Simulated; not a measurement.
A structure of Hf-slab on WSe2 (a run towards one local minimum of the spacing) (WSe2 trigonal-prismatic (1H); facing Hf atop Se, held by symmetry; layers strained to one cell) off equilibrium:

```
CELL_PARAMETERS angstrom
      3.28548     0.00000     0.00000
     -1.64274     2.84531     0.00000
      0.00000     0.00000    31.76000
ATOMIC_POSITIONS crystal
  Se 0.66667 0.33333 0.28338
  W  0.33333 0.66667 0.33627
  Se 0.66667 0.33333 0.38917
  Hf 0.66667 0.33333 0.48048
  Hf 0.00000 0.00000 0.55919
  Hf 0.66667 0.33333 0.63791
  Hf 0.00000 0.00000 0.71662
```

Computed with PBE+D3(BJ) (plane waves to 420 eV, PAW). No spin–orbit coupling. Its k-point mesh 15×15×1, Fermi–Dirac width 0.05 eV. A dipole correction is on.

Question: What forces act on the atoms (eV/Å, in the order given)?

Answer: 
```
atom     Fx     Fy      Fz
----  -----  -----  ------
Se1   0.000  0.000  -0.072
W2    0.000  0.000  -0.287
Se3   0.000  0.000   0.701
Hf4   0.000  0.000   0.228
Hf5   0.000  0.000  -0.632
Hf6   0.000  0.000   0.866
Hf7   0.000  0.000  -0.804
```
